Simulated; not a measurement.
The reference is Rh in the fcc (Cu type) structure (space group Fm-3m, No. 225; a = 3.832 Å; relaxed with 0.1 eV smearing). Axes: x, y, z lie along the cube axes.

Level of theory: PBE, PAW, cutoff 420 eV, no spin-orbit coupling.

Now apply this change: uniaxial strain ε_zz = −0.50 %, all other strain components held at zero, atoms relaxed at fixed cell.

What happens to the stress?

The stress (xx, yy, zz, yz, xz, xy; compression positive) amounts to (0.9, 0.9, 2.1, 0.0, 0.0, 0.0) GPa.

Estimate the effect on the energy relative to the base.

The energy rises by 0.5 meV/atom.

No phonon test of stability was made. All final runs are without spin polarisation.
